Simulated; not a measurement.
Cell of (InSb)7/(CdSe)7 zinc blende (110) superlattice on InSb (CdSe held in this type, which need not be the stable form) (the substrate's cell is 0.3 % off cubic on its mesh, so the two in-plane strains differ), relaxed at this level with a, b, angles of the cell held:

```yaml
crystal:
  lattice:
    - [4.69647, 0.00000, 0.00000]
    - [0.00000, 6.62475, 0.00000]
    - [0.00000, 0.00000, 30.98548]
  atoms:
    - { symbol: In, position: [0.00000, 0.99080, 0.99996] }
    - { symbol: Sb, position: [0.50000, 0.24081, 0.99789] }
    - { symbol: In, position: [0.50000, 0.47695, 0.07489] }
    - { symbol: Sb, position: [0.00000, 0.72963, 0.07433] }
    - { symbol: In, position: [0.00000, 0.97990, 0.15021] }
    - { symbol: Sb, position: [0.50000, 0.23092, 0.15097] }
    - { symbol: In, position: [0.50000, 0.48099, 0.22648] }
    - { symbol: Sb, position: [0.00000, 0.73180, 0.22648] }
    - { symbol: In, position: [0.00000, 0.97990, 0.30275] }
    - { symbol: Sb, position: [0.50000, 0.23092, 0.30199] }
    - { symbol: In, position: [0.50000, 0.47695, 0.37807] }
    - { symbol: Sb, position: [0.00000, 0.72963, 0.37863] }
    - { symbol: In, position: [0.00000, 0.99080, 0.45300] }
    - { symbol: Sb, position: [0.50000, 0.24081, 0.45507] }
    - { symbol: Cd, position: [0.50000, 0.52104, 0.52464] }
    - { symbol: Se, position: [0.00000, 0.75697, 0.52542] }
    - { symbol: Cd, position: [0.00000, 0.02975, 0.59263] }
    - { symbol: Se, position: [0.50000, 0.25947, 0.59295] }
    - { symbol: Cd, position: [0.50000, 0.52614, 0.65980] }
    - { symbol: Se, position: [0.00000, 0.75959, 0.65903] }
    - { symbol: Cd, position: [0.00000, 0.02479, 0.72648] }
    - { symbol: Se, position: [0.50000, 0.25851, 0.72648] }
    - { symbol: Cd, position: [0.50000, 0.52614, 0.79316] }
    - { symbol: Se, position: [0.00000, 0.75959, 0.79393] }
    - { symbol: Cd, position: [0.00000, 0.02975, 0.86033] }
    - { symbol: Se, position: [0.50000, 0.25947, 0.86001] }
    - { symbol: Cd, position: [0.50000, 0.52104, 0.92832] }
    - { symbol: Se, position: [0.00000, 0.75697, 0.92754] }
```

Level of theory: PBE (plane waves to 420 eV, PAW). Spin–orbit coupling is left out. Its k-point mesh 7×5×1, Fermi–Dirac width 0.01 eV.

Problem. Give the plane-averaged electrostatic potential energy of an electron along the normal (the smooth PAW potential), about its mean over the cell.

Solution. (z (Å), V (eV)): (0.000, -3.37); (0.287, -2.67); (0.717, 0.49); (1.004, 2.42); (1.435, 1.54); (1.721, -0.83); (2.008, -2.70); (2.439, -3.28); (2.726, -2.15); (3.156, 1.28); (3.443, 2.64); (3.873, 0.86); (4.160, -1.54); (4.447, -3.07); (4.877, -3.08); (5.164, -1.57); (5.595, 1.86); (5.882, 2.62); (6.168, 1.31); (6.599, -2.12); (6.886, -3.28); (7.316, -2.76); (7.603, -0.91); (8.033, 2.31); (8.320, 2.43); (8.607, 0.60); (9.037, -2.59); (9.324, -3.39); (9.755, -2.33); (10.042, -0.18); (10.328, 2.06); (10.759, 2.09); (11.046, -0.13); (11.476, -2.96); (11.763, -3.37); (12.193, -1.74); (12.480, 0.59); (12.767, 2.44); (13.198, 1.48); (13.484, -0.95); (13.915, -3.22); (14.202, -3.22); (14.489, -2.01); (14.919, 1.39); (15.206, 2.62); (15.636, 0.84); (15.923, -0.27); (16.353, -0.70); (16.640, -0.12); (16.927, 1.09); (17.358, 2.80); (17.645, 1.46); (18.075, -0.37); (18.362, -0.73); (18.649, -0.37); (19.079, 1.38); (19.366, 2.70); (19.796, 0.98); (20.083, -0.16); (20.514, -0.67); (20.800, -0.13); (21.087, 1.09); (21.518, 2.74); (21.805, 1.37); (22.235, -0.38); (22.522, -0.71); (22.809, -0.32); (23.239, 1.51); (23.526, 2.77); (23.956, 0.96); (24.243, -0.20); (24.674, -0.66); (24.961, -0.09); (25.247, 1.10); (25.678, 2.67); (25.965, 1.25); (26.395, -0.42); (26.682, -0.73); (26.969, -0.31); (27.399, 1.60); (27.686, 2.82); (28.116, 0.97); (28.403, -0.19); (28.834, -0.72); (29.121, -0.21); (29.408, 0.96); (29.838, 2.60); (30.125, 1.21); (30.555, -2.15); (30.842, -3.27)
